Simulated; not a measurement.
Gap of rock salt AlN, (001) cell, strained to AlN +2.0% (AlN held in this type, which need not be the stable form; held in plane at the lattice of AlN strained by +2 %), on one geometry relaxed at PBE.

Levels used, each named beside its values: PBE (plane waves to 420 eV, PAW); r2SCAN (plane waves to 500 eV, PAW); HSE06 (plane waves to 420 eV, PAW). Geometries and values that name no level are of the first. Scalar-relativistic, without spin–orbit coupling; PBE gaps are too small against experiment. Its k-point mesh 11×11×8, Fermi–Dirac width 0.01 eV. HSE06 ran on meshes of its own (7×7×5); its edges and gaps are taken over the mesh and over extra points off it, mostly where PBE has its edges.

```tsv
level	gap (eV)
PBE	3.94
r2SCAN	___
HSE06	5.26
```

Problem. What belongs in the gaps?

Solution. 
- r2SCAN, gap (eV): 4.77
